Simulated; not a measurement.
The reference is MgO in the rock salt structure (space group Fm-3m, No. 225; a = 4.1592 Å). Axes: x, y, z lie along the cube axes.

Method: plane-wave PAW DFT at the LDA level (unnamed code 420 eV), no spin-orbit coupling.

Strains are applied to the cell and any free atomic positions relax; under biaxial strain the out-of-plane vector relaxes too.

One change was made to it. Results:

```tsv
quantity	base	after
gap character	direct at Γ	direct at Γ
valence-band top at Γ (three highest levels, from the VBM)	0.00, 0.00, 0.00 eV	0.00, -0.05, -0.05 eV
electron mass	0.36 mₑ (at Γ)	0.36 mₑ out of plane, 0.38 mₑ in plane (at Γ)
```

Question: Which change produced these results?
A) biaxial strain +1.00 %, plane normal [001], relaxed out of plane
B) biaxial strain −1.50 %, plane normal [001], relaxed out of plane

Answer: B, biaxial strain −1.50 %, plane normal [001], relaxed out of plane. For comparison, the valence-band top at Γ in the other runs: biaxial strain +1.00 %, plane normal [001], relaxed out of plane gives 0.00, 0.00, -0.04 eV; biaxial strain −2.00 %, plane normal [001], relaxed out of plane gives 0.00, -0.06, -0.06 eV.

Effective masses come from finite differences of ±0.01 Å⁻¹. No phonon test of stability was made. k-point labels follow each cell's own Brillouin zone.
